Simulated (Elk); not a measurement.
```
Zr
1.0
    1.62308    -2.81125     0.00000
    1.62308     2.81125     0.00000
    0.00000     0.00000     5.17575
Zr
2
Direct
  0.33333   0.66667   0.25966
  0.66667   0.33333   0.75000
```

Method of the run: PBE, all-electron FP-LAPW, Elk's shipped species files, APW+lo basis with extra local orbitals run with Elk.

The set-up and first iterations of an Elk log for Zr (P-3m1, 2 atoms in the cell):

```
│ Elk code version 10.2.4 │

All units are atomic (Hartree, Bohr, etc.)

│ Ground-state run starting from atomic densities │

Lattice vectors :
   3.067167031      -5.312489133       0.000000000
   3.067167031       5.312489133       0.000000000
   0.000000000       0.000000000       9.780749990

Unit cell volume      :    318.7407833
Brillouin zone volume :   0.7782192505

Muffin-tin inner radius fraction :   0.1000000000E-01

Nuclei treated as point charges

Species :    1 (Zr)
 parameters loaded from : Zr.in
 name : zirconium
 nuclear charge    :   -40.00000000
 electronic charge :    40.00000000
 atomic mass :    166291.1791
 muffin-tin radius :    2.600000000
 number of radial points in muffin-tin :   1199
 atomic positions (lattice), magnetic fields (Cartesian) :
   1 :   0.33333333  0.16666667  0.25483000    0.00000000  0.00000000  0.00000000
   2 :  -0.33333333 -0.16666667 -0.25483000    0.00000000  0.00000000  0.00000000

   [... lines left out ...]
Maximum |G+k| for APW functions       :    3.076923077
Maximum (1/2)|G+k|²                   :    4.733727811
Maximum |G| for potential and density :    18.00000000
 potential will be trimmed for |G| > 2 gkmax
Constant for pseudocharge density :   12
Radial integration step length :    2

G-vector grid sizes :     36    36    60
Number of G-vectors :    31419

Maximum angular momentum used for
 APW functions                      :   10
 outer part of muffin-tin           :    8
 inner part of muffin-tin           :    4

Total nuclear charge    :   -80.00000000
Total core charge       :    56.00000000
Total valence charge    :    24.00000000
Total excess charge     :    0.000000000
Total electronic charge :    80.00000000

Effective Wigner radius, rₛ :   0.9834516495

Number of empty states         :    8
Total number of valence states :   20
Total number of core states    :   56

Conduction state local-orbitals added automatically
Total number of local-orbitals :  220

Exchange-correlation functional :     20     0     0
 Perdew-Burke-Ernzerhof, Phys. Rev. Lett. 77, 3865 (1996)
 gradient requirement :    1
 generalised gradient approximation (GGA)

Smearing type :    3
 Fermi-Dirac
Smearing width :   0.3674930000E-02
Effective electronic temperature (K) :    1160.451112

Mixing type :    3
 Broyden mixing, J. Phys. A: Math. Gen. 17, L317 (1984)

Kohn-Sham potential initialised from atomic data
│ Self-consistent loop started │
│ Loop number : 1 │
 total energy                :     -7202.19005061
│ Loop number : 2 │
 total energy                :     -7202.21903961
RMS change in Kohn-Sham potential (target) :   0.8290060640E-01 (  0.3700000000E-15)
Absolute change in total energy (target)   :   0.2898900668E-01 (  0.3700000000E-13)
│ Loop number : 3 │
 total energy                :     -7202.16074212
RMS change in Kohn-Sham potential (target) :   0.8100704375E-01 (  0.3700000000E-15)
Absolute change in total energy (target)   :   0.5105024435E-01 (  0.3700000000E-13)
│ Loop number : 4 │
 total energy                :     -7200.72187174
RMS change in Kohn-Sham potential (target) :   0.4948411040E-01 (  0.3700000000E-15)
Absolute change in total energy (target)   :    1.451632941     (  0.3700000000E-13)
│ Loop number : 5 │
 total energy                :     -7199.34673751
RMS change in Kohn-Sham potential (target) :   0.1745473593E-01 (  0.3700000000E-15)
Absolute change in total energy (target)   :    1.738042465     (  0.3700000000E-13)
│ Loop number : 6 │
 total energy                :     -7198.73538435
RMS change in Kohn-Sham potential (target) :   0.5346492058E-02 (  0.3700000000E-15)
Absolute change in total energy (target)   :    1.045863773     (  0.3700000000E-13)
│ Loop number : 7 │
 total energy                :     -7198.49391295
RMS change in Kohn-Sham potential (target) :   0.3005814558E-03 (  0.3700000000E-15)
   [... lines left out ...]
```

Will this run converge, and how will it end?

The run stopped at its limit of 200 iterations, flagged as unconverged, because its targets cannot be reached: 3.7e-16 Ha for the potential and 3.7e-14 Ha for the energy lie far below the numerical noise of the calculation. The total energy had settled long before, and its last changes are only noise. The cause is the thresholds, not any difficulty in making Zr self-consistent. The log goes on:

```
Absolute change in total energy (target)   :   0.2983324521E-07 (  0.3700000000E-13)
│ Loop number : 134 │
 total energy                :     -7198.47101070
   [... lines left out ...]
RMS change in Kohn-Sham potential (target) :   0.3420542993E-08 (  0.3700000000E-15)
Absolute change in total energy (target)   :   0.7622656994E-07 (  0.3700000000E-13)
│ Loop number : 198 │
 total energy                :     -7198.47101061
RMS change in Kohn-Sham potential (target) :   0.3287716717E-08 (  0.3700000000E-15)
Absolute change in total energy (target)   :   0.8808183338E-07 (  0.3700000000E-13)
│ Loop number : 199 │
 total energy                :     -7198.47101067
RMS change in Kohn-Sham potential (target) :   0.3302427804E-08 (  0.3700000000E-15)
Absolute change in total energy (target)   :   0.3870991350E-07 (  0.3700000000E-13)
│ Loop number : 200 │
Reached self-consistent loops maximum

Energies :
 Fermi                       :     0.340177268878
 total energy                :     -7198.47101071

Density of states at Fermi energy :    58.40730321
 (states/Hartree/unit cell)

Estimated indirect band gap :   0.6726044808E-02
 from k-point     10 to k-point      6
Estimated direct band gap   :   0.1525450445E-01
 at k-point     10

Charges :
 core                        :    56.00000000
 valence                     :    24.00000000
 interstitial                :    4.147920544
 muffin-tins (core leakage)
  species :    1 (Zr)
   atom    1                 :    37.92603973     (  0.2864764401E-05)
   atom    2                 :    37.92603973     (  0.2864764401E-05)
 total in muffin-tins        :    75.85207946
 total calculated charge     :    80.00010853
 total charge                :    80.00000000
 error                       :   0.1085290761E-03

│ Self-consistent loop stopped │

Forces :
   [... lines left out ...]
   IBS                       :     0.00000000    0.00000000    0.03609086
   total force               :     0.00000000    0.00000000   -0.00395370
   total magnitude           :     0.00395370
  atom :    2
   Hellmann-Feynman          :     0.00000000   -0.00000000    0.04004456
   IBS                       :    -0.00000000    0.00000000   -0.03609086
   total force               :     0.00000000    0.00000000    0.00395370
   total magnitude           :     0.00395370
```

The starting cell has typed, rounded lattice constants, without a prior relaxation at this level. Its lattice was rescaled by up to half a per cent. One atom was moved a little off its site on purpose. Values depend on the basis (sphere radii, cutoffs, local orbitals), which need not be converged.

The run was DFT, PBE, all-electron FP-LAPW, Elk's shipped species files, APW+lo basis with extra local orbitals. Main settings of its input:

- xctype = 20
- rgkmax = 8
- stype = 3
- swidth = 0.00367493 Ha
- ngridk = 5 5 3
- tforce = true
- gmaxvr = 18 1/bohr
- lmaxapw = 10
- lmaxo = 8
- nxlo = 2
- lorbcnd = true
- lradstp = 2
- epspot = 3.7e-16 Ha
- epsengy = 3.7e-14 Ha
